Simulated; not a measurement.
Consider the following.

End structure of a constructed model of the (111) surface of fcc Cu, a layer of Cr in place of the third plane (bottom of the slab: a bare face, its two planes held):

```xyz
6
Lattice="2.5668 0.0000 0.0000 -1.2834 2.2229 0.0000 0.0000 0.0000 27.0000" Properties=species:S:1:pos:R:3 pbc="T T T"
Cu     0.0000     1.4819     8.2185
Cu     1.2834     0.7410    10.3143
Cu     0.0000     0.0000    12.4174
Cr     0.0000     1.4819    14.5562
Cu     1.2834     0.7410    16.6863
Cu     0.0000     0.0000    18.7658
```

Model: 6-atom slab, 10.6 Å thick at the start with caps and adatoms (thin: gaps and levels are the slab's own), 17x17x1 mesh, Fermi-Dirac 0.1 eV, dipole correction, 2 atoms held, the rest relaxed; symmetry of the start imposed; spin-polarised, no spin-orbit, no U. The starting moment vanished. In PBE it is, or lies within 0.01 eV a 1x1 cell of, the lowest of the 2 structures of its composition computed so far; larger cells, and with them antiferromagnetic order within the Cr layer, were not tried.

**Question.** What work function of the top face does the program with PBE give?

**Answer.** 4.64 eV
